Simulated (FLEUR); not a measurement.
A self-consistent single point of a sheet of ZrS₂ (3 atoms in the cell) with FLEUR.

Computed with LDA (Perdew-Zunger), all-electron FLAPW (FLEUR, film geometry), scalar-relativistic valence.

```xyz
3
Lattice="3.6214 0.0000 0.0000 -1.8107 3.1362 0.0000 0.0000 0.0000 16.9473" Properties=species:S:1:pos:R:3 pbc="T T T"
Zr     0.0000     0.0000     8.4737
S      0.0000     2.0908     9.9473
S      1.8107     1.0454     7.0000
```

Reference input (self-consistent single point, DFT, PBE, all-electron FLAPW (FLEUR, film geometry), scalar-relativistic valence): Kmax = 4.6 1/bohr; GmaxXC = 18.4 1/bohr; xcFunctional = pbe; jspins = 1; l_soc = F; mode = gauss; fermiSmearingEnergy = 0.00183747 Htr; mesh (inpgen div1-3) = 6 6 1; inpgen gamma flag = true; Gmax = 18.4 1/bohr; numbands = 0; maxIterBroyd = 15. This run's input differs from it in these lines:

```diff
@@ -15,2 +15,3 @@
 &comp jspins=1 /
+&exco xctyp='pz' /
 &kpt div1=6 div2=6 div3=1 gamma=t /
@@ -27,3 +28,3 @@
       <coreElectrons ctail="T" frcor="F" kcrel="0" coretail_lmax="0"/>
-      <xcFunctional name="pbe" relativisticCorrections="F"/>
+      <xcFunctional name="pz" relativisticCorrections="F"/>
       <magnetism jspins="1"/>
```

Output (repeated stretches shortened):

```
 Iteration:     1   Distance:       9.15689869 me/bohr^3
 Iteration:     2   Distance:       8.44867158 me/bohr^3
 Iteration:     3   Distance:       3.65274542 me/bohr^3
 Iteration:     4   Distance:       3.42138109 me/bohr^3
 Iteration:     5   Distance:       0.87785302 me/bohr^3
   [... 19 lines left out ...]
 Iteration:    25   Distance:       0.00005344 me/bohr^3
 Iteration:    26   Distance:       0.00002288 me/bohr^3
 Iteration:    27   Distance:       0.00002218 me/bohr^3
 Iteration:    28   Distance:       0.00000479 me/bohr^3
 Reset of history
 Run finished successfully
 Stop message:
   Structural relaxation: new displacements generated

[file out, last iteration]
             iter=     29
[...]
          vacuum :                            -0.0010215124
 9990nmzxy=  100
 9992nmzdiff=  153
          vacuum :                            -0.0188876805
          total density-effective poten   -7.1213969688E+03
          vacuum :                            -0.0137478285
          total charge density-energy d   -1.5920238449E+02
 Updated energy parameters for spin:           1
[...]
 fermi energy and band-weighting factors:
   -0.050233   -0.033883   -0.017559

[...]
FERMIE:
          first approx. to ef    (T=0)  :  -0.239395 htr   (energy of the highest occ. eigenvalue)
          number of occ. states  (T=0)  :         84
   [... lines left out ...]
          total moment                 =     0.00000
 Direct bandgap for spin            1 :    5.6921019409418516E-002  Htr
 ---->    free energy=                     -4391.4835922757 htr
   [... lines left out ...]
      extrapolation for T->0
 ---->    total electron energy=           -4391.4835922757 htr
 ***** TOTAL FORCES ON ATOMS *****
 TOTAL FORCE FOR ATOM TYPE=  1  X=  0.000   Y=  0.000   Z=  0.000
                       FX_TOT= 0.000000 FY_TOT= 0.000000 FZ_TOT= 0.000000
 TOTAL FORCE FOR ATOM TYPE=  2  X=  3.422   Y= -1.976   Z=  2.785
                       FX_TOT= 0.000000 FY_TOT= 0.000000 FZ_TOT=-0.008897
```

The run converged in 28 iterations. FLEUR gives forces in its relaxation mode, with a further iteration, so its stop message speaks of a relaxation. Against the reference run the largest force goes from 0.042 to 0.458 eV/Å and the gap on the mesh goes from 1.002 to 0.884 eV.

The starting cell was generated: these elements placed on a structure prototype, without a prior relaxation; it need not be a known phase or ordering of this composition. Its lattice was rescaled in the plane by a random factor within 2.5 % of one. Values depend on the basis (sphere radii, cutoffs, local orbitals), which need not be converged.

Cost on one core of a shared machine: roughly 80 s.
